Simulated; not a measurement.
A. CsI (Pm-3m) (masses: PBEsol with spin-orbit coupling; dielectric response: LDA)
B. TlI (Pm-3m) (masses: PBEsol with spin-orbit coupling; dielectric response: LDA)
C. TlBr (Pm-3m) (masses: PBE+D3BJ with spin-orbit coupling; dielectric response: r2SCAN+D4)

Q: Order these by polar-phonon-limited hole mobility at 300 K, highest first (inputs computed with an electronic-structure code).

A: B (33 cm²/(V·s)), C (18.8 cm²/(V·s)), A (2.7 cm²/(V·s))

Mobilities by Feynman's variational polaron with Hellwarth and Biaggio's mobility. Model: isotropic Fröhlich coupling of one parabolic band to one effective longitudinal optical (LO) phonon, from the dielectric constants and phonon modes at the zone centre, chosen so that α equals the sum over the polar modes. Acoustic, nonpolar, intervalley and impurity scattering are left out, and they lower the mobility further; with several valleys or bands the averaged mass is a rough stand-in. Semilocal functionals tend to overestimate ε∞, which makes α low and the mobility high.

Formula and space group known from diffraction (Crystallography Open Database), not checked to be the room-temperature form: TlI (Pm-3m).
